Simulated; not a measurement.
A structure of AlN-ML on WSSe (WSSe trigonal-prismatic (1H); AlN-ML a predicted or substrate-bound sheet, here free; layers strained to one cell) off equilibrium:

```yaml
crystal:
  lattice:
    - [3.22148, 0.00000, 0.00000]
    - [-1.61074, 2.78989, 0.00000]
    - [0.00000, 0.00000, 24.60000]
  atoms:
    - { symbol: S, position: [0.66667, 0.33333, 0.36585] }
    - { symbol: W, position: [0.33333, 0.66666, 0.42805] }
    - { symbol: Se, position: [0.66667, 0.33333, 0.49797] }
    - { symbol: Al, position: [0.00000, 0.00000, 0.63415] }
    - { symbol: N, position: [0.33333, 0.66666, 0.63415] }
```

Method: PBE+D3(BJ) (plane waves to 420 eV, PAW). No spin–orbit coupling. Its k-point mesh 12×12×1, Fermi–Dirac width 0.01 eV. A dipole correction is on.

Q: What forces act on the atoms (eV/Å, in the order given)?

A: 
```tsv
atom	Fx	Fy	Fz
S1	0.000	0.000	-0.213
W2	0.000	0.000	0.222
Se3	0.000	0.000	0.070
Al4	0.000	0.000	-0.137
N5	0.000	0.000	0.059
```
